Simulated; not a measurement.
Results of HSE06 (plane waves, PAW) for SiF4 (I-43m, No. 217).

Input file:

Input:
```yaml
crystal:
  lattice:
    - [-2.846812598, 2.846812598, 2.846812598]
    - [2.846812598, -2.846812598, 2.846812598]
    - [2.846812598, 2.846812598, -2.846812598]
  atoms:
    - { symbol: Si, position: [0.0, 0.0, 0.0] }
    - { symbol: F, position: [0.683879134, 0.683879134, 0.683879134] }
    - { symbol: F, position: [0.0, 0.0, 0.316120866] }
    - { symbol: F, position: [0.0, 0.316120866, 0.0] }
    - { symbol: F, position: [0.316120866, 0.0, 0.0] }
basis:
  ecutwfc: 460
  ecutrho_ratio: 4
  xc_grid: 2
kpoints:
  mp_grid: { grid: [6, 6, 6] }
hamiltonian:
  xc: hse06
  dispersion: none
  pseudopotentials: { kind: paw }
scf:
  occupations: { method: fermi_dirac, width: 0.01 }
  convergence: { dr2_threshold: 0.0000000005 }
output:
  forces: true
  stress: true
  eigenvalues: true
```

From the output:

```
WARN output.stress: scf.exx.energy_threshold = 1e-6 eV is looser than the 5e-8 eV advised for a stress under a hybrid functional (1e-8 eV for each atom of the …
Crystal: 5 atoms, lattice volume = 92.286 Å³
Basis set: ecut = 460 eV, 2093 PW (Γ), exchange–correlation on 72×72×72 points (8 copies of the dense FFT grid, shifted against one another)
Bands: 21, of which v1, the nominal top of the filled ones, is band 16 counted from 1 (15 counted from 0)
Symmetry: 24 space group operations
Space group: I-43m (ITA 217), of the structure as read, at distance tolerance 4.5e-5 Å
k-points: 16 of 216 (time reversal used)
SCF iter   1: F=—  HF=-3873.931389 eV  |F-HF|=—  |Δ(HF+E_count)|=         —  Δρ=1.21e-3  dr2=1.33e-3
SCF iter   2: F=-3873.931107 eV  HF=-3873.931049 eV  |F-HF|=5.73e-5  |Δ(HF+E_count)|=   3.40e-4  Δρ=5.41e-4  dr2=1.04e-4
Crystal: 5 atoms, lattice volume = 92.286 Å³
Initial density: handed on by an earlier stage of this run
  ...
Crystal: 5 atoms, lattice volume = 92.286 Å³
SCF iter   3: F=—  HF=-3873.882038 eV  |F-HF|=—  |Δ(HF+E_count)|=   2.44e-7  Δρ=3.33e-6  dr2=8.48e-9
SCF iter   4: F=-3873.882038 eV  HF=-3873.882038 eV  |F-HF|=6.09e-11  |Δ(HF+E_count)|=   2.81e-9  Δρ=6.04e-7  dr2=1.75e-10
SCF 3 converged in 4 iterations: F = -3873.882038 eV  dr2 = 1.75e-10
Free energy (F): -3873.882038 eV
Internal energy: -3873.882038 eV  (E = F + TS)
E sigma→0 (E₀):  -3873.882038 eV
Fermi energy:    -0.891293 eV
--- Forces (eV/Å), atoms counted from 1 ---
  atom   1  Si    -0.00000000    -0.00000000     0.00000000
  atom   2  F     -0.00132373    -0.00132373    -0.00132373
  atom   3  F      0.00132373     0.00132373    -0.00132373
  atom   4  F      0.00132373    -0.00132373     0.00132373
  atom   5  F     -0.00132373     0.00132373     0.00132373
--- Stress (GPa, compression-positive) ---
        0.019302      -0.000000      -0.000000
       -0.000000       0.019302      -0.000000
       -0.000000      -0.000000       0.019302
  P = ⅓ Tr σ = 0.0193 GPa (0.193 kbar)
```

The PAW data were made under PBE.

Note: the relaxation could not lower the start's symmetry, so the cell can be a saddle point above a distorted one.

The result took very roughly 110 core-seconds.
